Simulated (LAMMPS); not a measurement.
Simulation of Cu (fcc), a cell 114 Å long along the (001) normal (6076 atoms) with 50 % of it melted and the whole then held at 950 K and zero normal pressure.

Model: classical MD, pair style eam/alloy, file CuNi.eam.alloy, run in LAMMPS.

### Question
Give the direction, the interface speed (growth positive) as this potential yields it.

### Answer
direction: the crystal grows; interface speed (growth positive): 126 ± 7 m/s.
